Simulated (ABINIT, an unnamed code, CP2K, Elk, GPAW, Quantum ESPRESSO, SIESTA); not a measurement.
# GaP (F-43m, 2 atoms in the cell) computed with different codes at matched settings

Self-consistent single point.

```yaml
crystal:
  lattice:
    - [0.00000, 2.77978, 2.77978]
    - [2.77978, 0.00000, 2.77978]
    - [2.77978, 2.77978, 0.00000]
  atoms:
    - { symbol: Ga, position: [0.00000, 0.00000, 0.00000] }
    - { symbol: P, position: [0.25000, 0.25000, 0.25000] }
```

Shared settings, as the unnamed code writes them: kpoints.mp_grid.grid = 5 5 5; scf.occupations.method = fixed. Potentials and cutoffs stand in the table.

```
code                                                                                                                                      model  pressure (GPa)  gap on the mesh (eV)       cutoff
----------------  -----------------------------------------------------------------------------------------------------------------------------  --------------  --------------------  -----------
ABINIT                                                           PBEsol, norm-conserving pseudopotentials (PseudoDojo nc-sr-04 PBEsol standard)           -4.74                 1.252        80 Ry
GPAW                                                                                      PBEsol, GPAW PAW datasets PBEsol (made by gpaw-setup)           -3.29                 1.319       600 eV
SIESTA            GGA PBEsol, numerical atomic orbitals DZP, PseudoDojo PBEsol standard norm-conserving potentials (rewritten from UPF to PSML)           -5.16                 1.379  grid 400 Ry
Quantum ESPRESSO                                                                           PBEsol, GBRV 1.5 ultrasoft (PBESOL) pseudopotentials           -4.89                 1.257        50 Ry
unnamed                                                                                                         PBEsol, PAW files made with PBE           -4.78                 1.260      default
CP2K                                                                 PBEsol, GPW, DZVP-MOLOPT-SR-GTH basis, GTH-PBE potentials (GTH_POTENTIALS)           -4.06                 1.192  grid 600 Ry
Elk                                           PBEsol, all-electron FP-LAPW, Elk's shipped species files, APW+lo basis with extra local orbitals               –                 1.259   rgkmax 7.5
```

A dash marks a value that a program does not give, or that is left out as unsure.

Gaps are read on the mesh.

The spread over the programs that give each value: pressure within 1.87 GPa; gap on the mesh within 0.187 eV.

SIESTA and CP2K use small atom-centred bases, whose incompleteness enters pressures, forces and empty levels differently from a plane-wave cutoff. Elk treats all electrons, but the usual bases taken here (sphere radii, linearisation, local orbitals, empty states) were not tested for convergence, so the values are no reference for the others. The unnamed code's pressure is given at a fixed set of plane waves, as the other plane-wave codes print theirs. In the pressure, GPAW (by 1.47) lies more than 1 GPa from the median of the plane-wave programs. In the gap, SIESTA (by 0.121) lies more than 0.12 eV from the median of the plane-wave programs.

The starting cell comes from a database of computed structures (which also holds hypothetical and non-ambient phases and stackings), without a prior relaxation at this level. Its lattice was rescaled by a random factor within 2.5 % of one.

Left out of this page: FLEUR (with a known weakness of the program).

Keys are those of the unnamed code.
